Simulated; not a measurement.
A computed series for BN: response to strain

The parent structure is BN in the zinc blende structure (space group F-43m, No. 216).

```
CELL_PARAMETERS angstrom
      0.00000     1.79027     1.79027
      1.79027     0.00000     1.79027
      1.79027     1.79027     0.00000
ATOMIC_POSITIONS crystal
  B  0.00000 0.00000 0.00000
  N  0.25000 0.25000 0.25000
```

Cartesian axes are those of the cell as printed.

Strains are applied to the cell and any free atomic positions relax.

Method: LDA/PAW, no spin-orbit coupling.

Candidates:
(a) tensor shear ε_xy = +1.71 %
(b) tensor shear ε_xy = +0.86 %
(c) tensor shear ε_xy = +1.14 %
(d) tensor shear ε_xy = +0.57 %

Notes on the quantities. energy relative to the base: free energy F.

Task: Order them by energy relative to the base, highest first.

Result: (a) tensor shear ε_xy = +1.71 % (+10 meV/atom), (c) tensor shear ε_xy = +1.14 % (+4.4 meV/atom), (b) tensor shear ε_xy = +0.86 % (+2.5 meV/atom), (d) tensor shear ε_xy = +0.57 % (+1.1 meV/atom)

Stability against distortions was not tested.
